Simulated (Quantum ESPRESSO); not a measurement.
**Sensitivity of a calculation on Mg₃Pd₅ (Pbam, 16 atoms in the cell) to its settings**

```
Mg3Pd5
1.0
    5.46888     0.00000     0.00000
    0.00000    10.66486     0.00000
    0.00000     0.00000     4.21356
Mg Pd
6 10
Cartesian
  2.73444   0.00000   0.00000
  0.00000   5.33243   0.00000
  3.64834   6.79032   2.10678
  1.82054   3.87454   2.10678
  0.91390   9.20697   2.10678
  4.55498   1.45789   2.10678
  3.71835   9.46762   2.10678
  1.75053   1.19724   2.10678
  0.98391   6.52967   2.10678
  4.48497   4.13519   2.10678
  4.92281   7.93444   0.00000
  0.54607   2.73042   0.00000
  2.18837   8.06285   0.00000
  3.28051   2.60201   0.00000
  2.73444   5.33243   0.00000
  0.00000   0.00000   0.00000
```

Base run A: LDA (PZ), GBRV 1.5 ultrasoft (LDA) pseudopotentials (Quantum ESPRESSO 7.5), self-consistent single point.

Its settings: ecutwfc = 40 Ry; ecutrho = 320 Ry; occupations = smearing; smearing = fd; degauss = 0.0073499 Ry; potentials = {Mg: mg_lda_v1.4.uspp.F.UPF, Pd: pd_lda_v1.4.uspp.F.UPF}; K_POINTS = automatic 4 2 4 0 0 0; conv_thr = 1e-10 Ry.

The starting cell comes from a database of computed structures (which also holds hypothetical and non-ambient phases and stackings), without a prior relaxation at this level. Spin polarisation is off. In the base run, with a pressure of about -6 GPa the cell is away from its equilibrium volume at this level. Without a gap this mesh is coarse (it stands for a supercell whose shortest vector is 17 Å).

ΔF is the free energy per atom less that of run A. A dash stands where there is no value to compare (another energy zero or no entropy term, no result, no spin, no clean gap, or a mesh too coarse for one). Total energies depend on the potentials, the functional and any Hubbard or dispersion term, so they are compared only between runs that share all of them.

Run A gave: pressure (GPa) -6.20; largest force (eV/Å) 0.126; k-points 18; valence electrons 220.

Runs:
- B: ecutwfc: 40 Ry → 85 Ry; ecutrho: 320 Ry → default; pseudopotentials: {Mg: mg_lda_v1.4.uspp.F.UPF, Pd: pd_lda_v1.4.uspp.F.UPF} → {Mg: Mg.upf, Pd: Pd.upf}; input_dft: default → pz [LDA (PZ) on PseudoDojo fully relativistic norm-conserving potentials made for PBE]
- C: lattice scaled by 0.97
- D: conv_thr: 1e-10 Ry → 0.0073 Ry
- E: ecutrho: 320 Ry → 640 Ry
- F: degauss: 0.0073499 Ry → 0.02205 Ry; K_POINTS: automatic 4 2 4 0 0 0 → automatic 5 3 6 0 0 0
- G: smearing: fd → gauss; degauss: 0.0073499 Ry → 0.0036749 Ry
- H: ecutwfc: 40 Ry → 85 Ry; ecutrho: 320 Ry → default; pseudopotentials: {Mg: mg_lda_v1.4.uspp.F.UPF, Pd: pd_lda_v1.4.uspp.F.UPF} → {Mg: Mg.upf, Pd: Pd.upf} [LDA (PW92) on PseudoDojo standard norm-conserving potentials made for LDA, so not the files of run B despite the same names]

Q: What does run H change against A?

A: The pressure goes from -6.20 to -6.32 GPa and the largest force goes from 0.126 to 0.150 eV/Å.

Q: What does run D change against A?

A: The free energy goes up by 3.0 meV/atom, the pressure goes from -6.20 to -4.76 GPa and the largest force goes from 0.126 to 0.893 eV/Å.

```json
[
 {"run": "A", "ΔF (meV/atom)": "0.00", "pressure (GPa)": "-6.20", "largest force (eV/Å)": "0.126", "k-points": "18", "valence electrons": "220"},
 {"run": "B", "ΔF (meV/atom)": "–", "pressure (GPa)": "-5.79", "largest force (eV/Å)": "0.137", "k-points": "18", "valence electrons": "240"},
 {"run": "C", "ΔF (meV/atom)": "-2.6", "pressure (GPa)": "6.64", "largest force (eV/Å)": "0.042", "k-points": "18", "valence electrons": "220"},
 {"run": "D", "ΔF (meV/atom)": "3.0", "pressure (GPa)": "-4.76", "largest force (eV/Å)": "0.893", "k-points": "18", "valence electrons": "220"},
 {"run": "E", "ΔF (meV/atom)": "0.01", "pressure (GPa)": "-6.19", "largest force (eV/Å)": "0.126", "k-points": "18", "valence electrons": "220"},
 {"run": "F", "ΔF (meV/atom)": "-49.8", "pressure (GPa)": "-5.65", "largest force (eV/Å)": "0.196", "k-points": "24", "valence electrons": "220"},
 {"run": "G", "ΔF (meV/atom)": "5.4", "pressure (GPa)": "-6.24", "largest force (eV/Å)": "0.106", "k-points": "18", "valence electrons": "220"},
 {"run": "H", "ΔF (meV/atom)": "–", "pressure (GPa)": "-6.32", "largest force (eV/Å)": "0.150", "k-points": "18", "valence electrons": "240"}
]
```
